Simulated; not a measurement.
The parent structure is MoSe2 in the 2H-MoS2 type structure (space group P6_3/mmc, No. 194; a = 3.277 Å, c = 12.732 Å; layered, stacked along the Cartesian z axis).

Levels (PAW): PBE-D3(BJ) (420 eV, no spin-orbit coupling); r2SCAN (500 eV, spin-orbit coupling left out); HSE06 (420 eV, no spin-orbit coupling); PBE+SOC (420 eV, spin-orbit coupling included).

One geometry, relaxed with PBE-D3(BJ), under each level:

The valence-band top lists the three highest levels at Γ (Kramers pairs under SOC), from the VBM.

```json
[
 {"level": "PBE-D3(BJ)", "band gap": "0.74 eV", "lowest conduction level above the VBM at special points": "K 1.17 eV; H 1.17 eV; M 1.56 eV; L 1.58 eV", "valence-band top at Γ": "0.00, -0.68, -1.19 eV", "hole mass": "1.6 mₑ along c, 0.75 mₑ across (at Γ)"},
 {"level": "r2SCAN", "band gap": "0.86 eV", "lowest conduction level above the VBM at special points": "K 1.24 eV; H 1.24 eV; M 1.65 eV; L 1.67 eV", "valence-band top at Γ": "–", "hole mass": "–"},
 {"level": "HSE06", "band gap": "?", "lowest conduction level above the VBM at special points": "?", "valence-band top at Γ": "–", "hole mass": "–"},
 {"level": "PBE+SOC", "band gap": "0.73 eV", "lowest conduction level above the VBM at special points": "K 1.14 eV; H 1.15 eV; M 1.54 eV; L 1.56 eV", "valence-band top at Γ": "0.00, -0.71, -1.17 eV", "hole mass": "1.6 mₑ along c, 0.74 mₑ across (at Γ)"}
]
```

### Question
Give the withheld HSE06 results.

### Answer

- HSE06, band gap: 1.22 eV
- HSE06, lowest conduction level above the VBM at special points: K 1.62 eV; H 1.63 eV; M 2.13 eV; Γ 3.12 eV

Single points use the geometry relaxed with PBE-D3(BJ). HSE06 gaps are upper bounds (no full band path). Differences between runs with and without spin-orbit coupling are approximate. Masses are band curvatures over ±0.01 Å⁻¹ around the edge. No phonon test of stability was made.
